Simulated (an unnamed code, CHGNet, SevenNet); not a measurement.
**LiBeSb (P6₃mc, No. 186, 6 atoms in the cell; start mp-9575): properties by level of theory**

```csv
level (code),equilibrium lattice constant a (Å),lattice parameter c (Å)
CHGNet 0.3.0,4.190,6.761
CHGNet-r²SCAN,4.090,7.133
SevenNet-0,4.169,6.766
SevenNet-l3i5,4.170,6.784
PBEsol (unnamed code),4.130,6.693
```

Caveats: the relaxation could not lower the start's symmetry, so the cell can be a saddle point above a distorted one (CHGNet 0.3.0, CHGNet-r²SCAN, SevenNet-0, SevenNet-l3i5, PBEsol). The unnamed code's density-functional and Hartree–Fock values are scalar-relativistic unless marked +SOC, with PAW data made under PBE.

The computed numbers hold no vibrational or temperature effects.

A start named mp-… is a Materials Project structure, which need not be a measured phase.

The unnamed code is an electronic-structure program.
